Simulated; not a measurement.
AlN-ML (1×1) on WSSe (1×1), started at antiparallel, no shift (WSSe trigonal-prismatic (1H); facing Al atop Se, held by symmetry; AlN-ML a predicted or substrate-bound sheet, here free; layers strained to one cell)

Levels used, each named beside its values: PBE+D3(BJ) (plane waves to 420 eV, PAW); PBE+D3(BJ) with spin-orbit coupling (plane waves to 420 eV, PAW); HSE06 (plane waves to 420 eV, PAW). Geometries and values that name no level are of the first. Values not marked SOC have no spin–orbit coupling. Its k-point mesh 12×12×1, Fermi–Dirac width 0.01 eV. HSE06 ran on meshes of its own (9×9×1); its edges and gaps are taken over the mesh and over extra points off it, mostly where PBE has its edges. A dipole correction is on.

The gap between facing atomic planes is 2.98 Å, the step of the vacuum level across the stack (top less bottom) comes out as -0.25 eV and the in-plane strain of AlN-ML against the same sheet relaxed alone comes out as +3.2 %. The interaction energy of the frozen layers comes out as -34.7 meV/Å² and the interaction energy without the D3 term at this geometry is -2.3 meV/Å². The PBE gap over the mesh and listed points off it comes out as 1.81 eV, direct, the valence and conduction edges under the vacuum level of the lower face comes out as 5.77 and 3.97 eV and the HSE06 gap at the same geometry is 2.29 eV. The PBE+SOC gap at the same geometry is 1.55 eV and the valence and conduction offsets, upper less lower, from the shift of the potential inside the sheets comes out as +0.07 and +0.86 eV. The pair of offsets from the separate layers' vacuum levels comes out as -0.16 and +0.63 eV.

```
AlWNSSe
1.0
    3.22148     0.00000     0.00000
   -1.61074     2.78989     0.00000
    0.00000     0.00000    24.60000
S W Se Al N
1 1 1 1 1
Cartesian
  1.61074   0.92996   9.13443
  0.00000   1.85992  10.67660
  1.61074   0.92996  12.39195
  1.61074   0.92996  15.37151
  0.00000   1.85992  15.40550
```
